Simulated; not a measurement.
```xyz
34
Lattice="3.8678 0.0001 0.0216 3.8677 5.4704 -0.0381 1.7694 0.1462 27.9341" Properties=species:S:1:pos:R:3 pbc="T T T"
Si     2.8925     2.8098     3.1124
Si     4.8267     4.1901     3.0656
Si     4.8361     5.5638     1.0916
Si     2.9018     1.4265     1.2270
Si     2.8721     2.8704     6.9703
Si     4.8060     4.2418     6.9662
Si     4.8160     5.5758     4.9937
Si     2.8819     1.4761     5.0668
Si     2.8467     2.9258    10.8237
Si     4.7808     4.2956    10.8636
Si     4.7947     5.6295     8.8906
Si     2.8610     1.5306     8.9215
Si     2.8189     2.9809    14.6554
Si     4.7518     4.3101    14.7643
Si     4.7680     5.6825    12.7904
Si     2.8348     1.5907    12.7768
Ce     4.7253     3.5847    19.0283
Ce     2.8025     1.0521    17.1004
Ce     4.7033     3.6461    22.8567
Ce     2.7803     0.9181    20.9522
Ce     4.6823     3.5076    26.7137
Ce     2.7592     0.9801    24.7797
O      6.6603     5.0359    18.7336
O      8.6111     5.2288    16.1855
O      4.7358     2.2315    17.2558
O      6.6591     2.3033    19.0914
O      6.6367     5.0365    22.9035
O      8.5819     4.9982    20.8900
O      4.7145     2.2729    20.9553
O      6.6376     2.2920    22.8739
O      6.6119     4.7885    27.6276
O      8.5590     4.9994    25.0665
O      4.6932     2.2620    24.7383
O      6.6170     2.3278    26.5747
```

The first 16 atoms are the substrate (Si), the rest the film (CeO2).

Level of theory: PBE (plane waves to 420 eV, PAW). Scalar-relativistic, without spin–orbit coupling; PBE gaps are too small against experiment; cerium has no Hubbard term. Its k-point mesh 7×4×1, Fermi–Dirac width 0.05 eV.

Q: Describe the bonding at the interfaces and say whether the stack has a gap at this level.

A: A periodic stack without vacuum, ceria (1 1 0) on silicon (1 1 0) (film strained to the substrate, started from cuts of the bulks and a machine-learned relaxation; metallic at this level, with no gap by band count): substrate slab Si16, film Ce6O12, surface cells [[0, -1], [1, -1]] and [[0, -1], [1, -1]], film strained by +0.1 and +0.1 %, outermost planes as cut hold Si on both faces of the substrate and Ce with O on both faces of the film, which keeps the formula CeO2.
interface area: 21.2 Å²
period: 27.92 Å
gaps between the outermost planes at the two interfaces: 1.41 and 1.41 Å
Ce–Si contacts across the interfaces within 1.22 times the sum of covalent radii: 6, mean 3.52 Å
O–Si contacts across the interfaces within 1.22 times the sum of covalent radii: 2, mean 1.67 Å
spin-polarised check at this geometry: keeps a moment, energy -0.01 eV
